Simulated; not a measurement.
**GaN: carrier doping**

Take GaN in the NiAs type structure (space group P6_3/mmc, No. 194; a = 2.9687 Å, c = 5.0409 Å; a model cell, its experimental status unchecked) as the base.

Carriers are added at fixed cell with a uniform background; the Fermi–Dirac width is that of 300 K.

Calculations: unnamed code, PBEsol, PAW, cutoff 420 eV, scalar-relativistic without spin-orbit coupling.

Notes on the quantities. Fermi level from band edge: Fermi level relative to the doped band's edge (positive inside the band; to 0.05 eV).

| change | Fermi level from band edge | gap between the host's bands |
|---|---|---|
| undoped | – | 1.21 eV |
| electrons 2.0×10^21 cm⁻³ | +0.95 eV | 1.22 eV |
| electrons 7.0×10^21 cm⁻³ | +1.50 eV | 1.23 eV |
| electrons 1.0×10^22 cm⁻³ | +1.65 eV | 1.23 eV |
| electrons 2.0×10^22 cm⁻³ | +2.15 eV | 1.20 eV |
| holes 2.0×10^21 cm⁻³ | +0.15 eV | 1.28 eV |
| holes 7.0×10^21 cm⁻³ | +0.30 eV | 1.45 eV |
| holes 1.0×10^22 cm⁻³ | +0.40 eV | 1.54 eV |
| holes 2.0×10^22 cm⁻³ | +0.60 eV | 1.87 eV |

Charged cell with a jellium background: band edges are those of the host's band count, energies are not comparable with the neutral cell, and many-body gap narrowing is missing. Whether these cells are dynamically stable was not tested. This is not the structure that GaN has at room temperature and ambient pressure.
